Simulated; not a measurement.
Cu₃Sn (Fm-3m, No. 225; start mp-838) was calculated with r²SCAN (PAW).

Input file:

Input:
```yaml
crystal:
  lattice:
    - [0.0, 3.0628149864, 3.0628149864]
    - [3.0628149864, 0.0, 3.0628149864]
    - [3.0628149864, 3.0628149864, 0.0]
  atoms:
    - { symbol: Cu, position: [0.5, 0.5, 0.5] }
    - { symbol: Cu, position: [0.75, 0.75, 0.75] }
    - { symbol: Cu, position: [0.25, 0.25, 0.25] }
    - { symbol: Sn, position: [0.0, 0.0, 0.0] }
basis:
  ecutwfc: 560
  ecutrho_ratio: 4
  xc_grid: 3
kpoints:
  mp_grid: { grid: [16, 16, 16] }
hamiltonian:
  xc: r2scan
  dispersion: none
  pseudopotentials: { paw: { folder: ./paw }, kind: paw }
scf:
  occupations: { method: fermi_dirac, width: 0.05 }
output:
  forces: true
  stress: true
  eigenvalues: true
relax:
  f_tol: 0.004
  escape_saddle: false
  max_steps: 80
```

Output (set-up and result lines):

```
WARN output.stress: scf.convergence.dr2_threshold = 1e-7 eV (the SCF's general default) is looser than the 4e-10 eV advised for a printed stress (1e-10 eV for …
Relaxation: its limit of steps is 80 (relax.max_steps)
Crystal: 4 atoms, lattice volume = 57.464 Å³
Basis set: ecut = 560 eV, 1759 PW (Γ), exchange–correlation on 108×108×108 points (27 copies of the dense FFT grid, shifted against one another)
Bands: 43, of which v1, the nominal top of the filled ones, is band 36 counted from 1 (35 counted from 0)
Symmetry: 48 space group operations
Space group: Fm-3m (ITA 225), of the structure as read, at distance tolerance 3.9e-5 Å
k-points: 145 of 4096
Initial density: superposition of atomic densities (chi_scale 0.1, normalization cell, long waves kept (reshape's long-wave potential 0.00 eV rms))
Functional: x = r2scan, c = r2scan; τ floored in thin density (d = 2e-4 eV/Å³)
SCF iter   1: F=—  HF=-25933.381053 eV  |F-HF|=—  |Δ(HF+E_count)|=         —  Δρ=1.51e-1  dr2=8.72e0  dr2_τ=1.71e-2
SCF iter   2: F=—  HF=-25932.572029 eV  |F-HF|=—  |Δ(HF+E_count)|=   8.09e-1  Δρ=5.93e-2  dr2=7.18e-1  dr2_τ=8.99e-2
  ...
SCF 1 converged in 13 iterations: F = -25932.107015 eV  dr2 = 2.46e-8
relax step   1: F+E_penalty+E_count = -25932.10701550 eV  Δ(F+E_penalty+E_count) = +0.000e0 eV  max|allowed force component| = 2.602e-18 eV/Å  Δτ_max = 0.0000 Å  (13 SCF iters, accepted)
Crystal: 4 atoms, lattice volume = 57.464 Å³
Initial density: handed on by an earlier stage of this run
SCF iter   1: F=—  HF=-25932.107015 eV  |F-HF|=—  |Δ(HF+E_count)|=         —  Δρ=1.14e-5  dr2=2.46e-8  dr2_τ=7.86e-10
SCF iter   2: F=-25932.107016 eV  HF=-25932.107016 eV  |F-HF|=2.49e-9  |Δ(HF+E_count)|=   1.94e-8  Δρ=6.73e-6  dr2=1.57e-8  dr2_τ=2.84e-10
SCF 2 converged in 2 iterations: F = -25932.107016 eV  dr2 = 1.57e-8
SCF converged after 2 iterations
Free energy (F): -25932.107016 eV
Internal energy: -25932.099058 eV  (E = F + TS)
E sigma→0 (E₀):  -25932.103037 eV
Fermi energy:    15.816111 eV
--- Forces (eV/Å), atoms counted from 1 ---
  atom   1  Cu     0.00000000    -0.00000000     0.00000000
  atom   2  Cu     0.00000000    -0.00000000    -0.00000000
  atom   3  Cu     0.00000000     0.00000000     0.00000000
  atom   4  Sn     0.00000000     0.00000000     0.00000000
--- Stress (GPa, compression-positive) ---
       -2.376169       0.000000       0.000000
        0.000000      -2.376169      -0.000000
        0.000000       0.000000      -2.376169
  P = ⅓ Tr σ = -2.3762 GPa (-23.762 kbar)
```

The cell is one volume of an energy–volume scan, off the minimum.

The PAW data were made under PBE.

Note: the run has no spin polarisation, so it can have missed a magnetic state. Note: the relaxation could not lower the start's symmetry, so the cell can be a saddle point above a distorted one.

A start named mp-… is a Materials Project structure, which can be a computed phase never made.
